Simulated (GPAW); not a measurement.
# σxx against uniaxial strain in zinc-blende BP (space group 216): C11 (GPAW, PBEsol)

```
CELL_PARAMETERS angstrom
      0.00000     2.26168     2.26168
      2.22776     0.00000     2.26168
      2.22776     2.26168     0.00000
ATOMIC_POSITIONS crystal
  B  0.00000 0.00000 0.00000
  P  0.75000 0.75000 0.75000
```

Method: PBEsol, GPAW PAW datasets PBEsol (made by gpaw-setup) (plane waves; GPAW). Settings: mode = pw; ecut = 1040 eV; xc = PBEsol; kpts = 14 14 14; mesh shift (steps) = 0 0 0; occupations.name = fermi-dirac; occupations.width = 0.01 eV; nbands = -8; convergence.density = 1e-06 e/electron; convergence.energy = 1e-06 eV/electron; convergence.bands = -6; symmetry.symmorphic = false; symmetry.tolerance = 0.0005; maxiter = 100. The cell above is the first row's. The rows stretch one cube axis (x) by the strain ε and hold the other two. Stress is positive in tension. In all rows fractional positions and the k mesh are held.

```csv
ε (%),σxx (GPa)
-1.5,-5.23
-1.0,-3.45
-0.5,-1.69
0.0,0.05
0.5,1.77
1.0,3.47
1.5,5.16
2.0,?
```

Task: Fit σxx against ε with a parabola, and predict the withheld value at ε = 2.0.

Result: Least squares gives σxx = 0.049 + 3.4621·ε - 0.0376·ε². Residuals (row less fit): -0.001, 0.001, 0.001, 0.001, -0.001, -0.003, 0.002; standard error 0.002 (degrees of freedom: 4). The slope at ε = 0, 3.4621 GPa per cent, gives C11 ≈ 100 × 3.4621 = 346 GPa, for the static lattice. At the withheld row, σxx = 0.049 + 3.4621 × 2.0 - 0.0376 × 2.0² = 6.823 GPa. The calculation gives 6.83 GPa, 0.007 GPa above the prediction (0.1 % of the range of σxx in the table). The row lies outside the fitted rows, so this is an extrapolation.

Carrying the step between the two nearest rows on in a straight line would have given 6.85, off by 0.02; series whose last step already gives the withheld value aren't shown. The reference cell has the volume at which an earlier scan in this program and functional put its minimum by a fit. The runs keep the symmetry of the cell, so they don't test it for distortions. The unstrained cell stands at a pressure of -0.05 GPa, and the constants belong to that pressure. By symmetry this strain leaves no force on the atoms; the largest in the rows is 0.000 eV/Å. Cutoffs and mesh are single choices, not tested for convergence of this quantity. Series with a scatter that would blur these digits, or in which a gap closes, are not shown. Strain series were run only where this level's volume lies within 10 % of a first guess from the measured size.
